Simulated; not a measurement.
**Point defects in HfSi2**

Take a 12-atom supercell of HfSi2 (space group Cmcm, No. 63; a = 3.683 Å, b = 14.598 Å, c = 3.658 Å) at its relaxed geometry as the base.

One neutral defect a cell, atoms relaxed at fixed cell.

Computed with an electronic-structure code, PBE, PAW, cutoff 420 eV, scalar-relativistic without spin-orbit coupling.

```json
[
 {"variant": "perfect supercell", "pressure": "0.0 GPa", "largest displacement of a host atom from its site in the perfect cell": "–"},
 {"variant": "Hf vacancy, symmetric start", "pressure": "-2.9 GPa", "largest displacement of a host atom from its site in the perfect cell": "0.14 Å"},
 {"variant": "Sn on a Si site", "pressure": "?", "largest displacement of a host atom from its site in the perfect cell": "?"},
 {"variant": "H interstitial (started 1.80 Å from the nearest host atom), symmetric start", "pressure": "2.0 GPa", "largest displacement of a host atom from its site in the perfect cell": "0.11 Å"},
 {"variant": "Si interstitial (started 1.87 Å from the nearest host atom), symmetric start", "pressure": "12.6 GPa", "largest displacement of a host atom from its site in the perfect cell": "2.09 Å"},
 {"variant": "Si on a Hf site (antisite)", "pressure": "?", "largest displacement of a host atom from its site in the perfect cell": "?"}
]
```

**Question.** What belongs in the blanks?

**Answer.** 
- Sn on a Si site, pressure: 8.0 GPa
- Sn on a Si site, largest displacement of a host atom from its site in the perfect cell: 0.16 Å
- Si on a Hf site (antisite), pressure: -1.2 GPa
- Si on a Hf site (antisite), largest displacement of a host atom from its site in the perfect cell: 1.54 Å

The cell is small, so the values are those of an ordered compound at a high defect concentration; dilute-limit values will differ. Defects with a symmetric start kept the site's symmetry and may sit on a saddle; the others started slightly shaken. The final runs are not spin-polarised.
